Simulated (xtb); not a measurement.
xtb 6.7.1, GFN2-xTB: Mo(NtBu)2(Cl)(OSiH3) (CC(C)(C)[N]=[Mo]([Cl])(=[N]C(C)(C)C)[O][SiH3]), 35 atoms. The geometry is a generated start, not checked to be a minimum at this level.

| Item | Result |
|---|---|
| run flags | --grad |
| method | GFN2-xTB |
| --acc | 1 (default) |
| --etemp (K) | 300 (default) |
| basis functions | 95 |
| valence electrons | 86 |

Charge 0 and multiplicity 1 are set for this test and not shown to be the ground state.

One run each on 1 thread. Values of broydamp tried: 0.02, 0.05, 0.1, 0.2, 0.4 (default), 0.6, 0.8, 1.

**Question.** Predict the course of the SCC iterations along this series.

**Answer.** Fewest SCC iterations, within one of each other: 0.2 with 20, 0.4 (default) with 19. The count rises to 31 at 0.02. All converge to one solution.

| broydamp | SCC iterations | end |
|---|---|---|
| 0.02 | 31 | same solution |
| 0.05 | 26 | same solution |
| 0.1 | 23 | same solution |
| 0.2 | 20 | same solution |
| 0.4 (default) | 19 | same solution |
| 0.6 | 22 | same solution |
| 0.8 | 21 | same solution |
| 1 | 21 | same solution |
